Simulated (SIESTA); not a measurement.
A self-consistent single point of K2S (Fm-3m, 3 atoms in the cell) with SIESTA.

Method of the run: SIESTA 5.4.2 with GGA PBEsol, numerical atomic orbitals TZP, PseudoDojo PBEsol standard norm-conserving potentials (rewritten from UPF to PSML).

```yaml
crystal:
  lattice:
    - [0.00000, 3.73649, 3.73649]
    - [3.73649, 0.00000, 3.73649]
    - [3.73649, 3.73649, 0.00000]
  atoms:
    - { symbol: K, position: [0.25000, 0.25000, 0.25000] }
    - { symbol: K, position: [0.75000, 0.75000, 0.75000] }
    - { symbol: S, position: [0.00000, 0.00000, 0.00000] }
```

Reference input (self-consistent single point, DFT, GGA PBE, numerical atomic orbitals TZP, PseudoDojo PBE standard norm-conserving potentials (rewritten from UPF to PSML)): XC.functional = GGA; XC.authors = PBE; potentials = PseudoDojo PBE standard; PAO.BasisSize = TZP; PAO.EnergyShift = 0.01 Ry; MeshCutoff = 400 Ry; kgrid.MonkhorstPack = 6 6 6; OccupationFunction = FD; ElectronicTemperature = 0.05 eV; MaxSCFIterations = 150; SCF.Mixer.Method = Pulay; SCF.Mixer.Weight = 0.2. This run's input differs from it in these lines:

```diff
@@ -1,2 +1,2 @@
-# files in the folder: K.psml S.psml (PseudoDojo PBE standard)
+# files in the folder: K.psml S.psml (PseudoDojo PBEsol standard)
 SystemName  K2S
@@ -24,3 +24,3 @@
 XC.functional                GGA
-XC.authors                   PBE
+XC.authors                   PBEsol
 PAO.BasisSize                TZP
```

Log, with long lists cut:

```
        iscf     Eharris(eV)        E_KS(eV)     FreeEng(eV)     dDmax    Ef(eV) dHmax(eV)
   scf:    1    -1929.431510    -1932.008927    -1932.008927  1.155377 -4.973910  5.690388
   scf:    2    -1933.750062    -1932.967698    -1932.967698  0.102758 -5.061381  2.838396
   scf:    3    -1933.468975    -1933.342112    -1933.342112  0.118496 -4.579185  0.573249
   scf:    4    -1933.250778    -1933.317963    -1933.317963  0.157627 -4.735871  1.055640
   scf:    5    -1933.357955    -1933.339226    -1933.339226  0.010197 -4.674020  0.717520
   scf:    6    -1933.366748    -1933.357083    -1933.357083  0.015200 -4.599659  0.113490
   scf:    7    -1933.357722    -1933.357537    -1933.357537  0.003713 -4.576727  0.003539
   scf:    8    -1933.357536    -1933.357537    -1933.357537  0.000640 -4.574318  0.003762
   scf:    9    -1933.357537    -1933.357537    -1933.357537  0.000189 -4.574817  0.000082
   scf:   10    -1933.357537    -1933.357537    -1933.357537  0.000004 -4.574818  0.000034
SCF Convergence by DM+H criterion
max |DM_out - DM_in|         :     0.0000040081
max |H_out - H_in|      (eV) :     0.0000341749
SCF cycle converged after 10 iterations

Using DM_out to compute the final energy and forces

siesta: E_KS(eV) =            -1933.3575

siesta: E_KS - E_eggbox =     -1933.3575

siesta: Atomic forces (eV/Ang):
     1    0.000003    0.000003    0.000003
     2   -0.000003   -0.000003   -0.000003
     3   -0.000000   -0.000000   -0.000000
   Tot    0.000000    0.000000   -0.000000
   Max    0.000003
   Res    0.000002    sqrt( Sum f_i^2 / 3N )
   Max    0.000003    constrained

Stress tensor Voigt[x,y,z,yz,xz,xy] (kbar):       11.43       11.43       11.43       -0.00       -0.00       -0.00
(Free)E + p*V (eV/cell)    -1934.1018
Target enthalpy (eV/cell)    -1933.3575

   [... lines left out ...]
siesta: FreeEng =     -1933.357537
   [... lines left out ...]
siesta:     0.007134   -0.000003   -0.000003
siesta:    -0.000003    0.007134   -0.000003
siesta:    -0.000003   -0.000003    0.007134

siesta: Cell volume =        104.333113 Ang**3

siesta: Pressure (static):
siesta:                Solid            Molecule  Units
siesta:          -0.00007770         -0.00007770  Ry/Bohr**3
siesta:          -0.00713385         -0.00713375  eV/Ang**3
siesta:         -11.42968283        -11.42952310  kBar
```

The run converged in 10 iterations. Against the reference run the pressure goes from -0.20 to -1.14 GPa and the gap on the mesh goes from 2.020 to 1.934 eV.

The starting cell has typed, rounded lattice constants, without a prior relaxation at this level. Its lattice was rescaled by a random factor within 2.5 % of one. Values carry the incompleteness of an atom-centred basis. The basis of the alkali or alkaline-earth atoms may lack their empty d shell, which can raise the gap.
